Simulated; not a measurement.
Band offsets of ZnSe less BeTe at a (110) junction, both in the zinc blende type on the lattice of BeTe, plain interfaces, from a 7/7 superlattice relaxed at PBE. Every level ran on that geometry; hybrids on coarser meshes.

Methods: PBE (plane waves to 420 eV, PAW); r2SCAN (plane waves to 500 eV, PAW); HSE06 (plane waves to 420 eV, PAW); HSE06 with spin-orbit coupling (plane waves to 420 eV, PAW). Geometries and values that name no level are of the first. Values not marked SOC have no spin–orbit coupling. Its k-point mesh 6×4×1, Fermi–Dirac width 0.01 eV. HSE06 ran on meshes of its own (5×4×5, 4×3×1, 4×3×4); its edges and gaps are taken over the mesh and over extra points off it, mostly where PBE has its edges.

```tsv
level	valence offset (eV)	conduction offset (eV)	alignment
PBE	-0.51	-1.37	type II
r2SCAN	-0.59	-1.24	type II
HSE06 edges, PBE line-up	(withheld)	(withheld)	(withheld)
HSE06	(withheld)	(withheld)	–
HSE06+SOC	(withheld)	(withheld)	(withheld)
```

Question: What belongs in the gaps?

Answer: 
- HSE06 edges, PBE line-up, valence offset (eV): -0.69
- HSE06 edges, PBE line-up, conduction offset (eV): -1.12
- HSE06 edges, PBE line-up, alignment: type II
- HSE06, valence offset (eV): -0.73
- HSE06, conduction offset (eV): -1.16
- HSE06+SOC, valence offset (eV): -0.91
- HSE06+SOC, conduction offset (eV): -1.15
- HSE06+SOC, alignment: type II

Against the last row, PBE's valence offset differs by +0.40 eV and its conduction offset by -0.22 eV (PBE less that row).
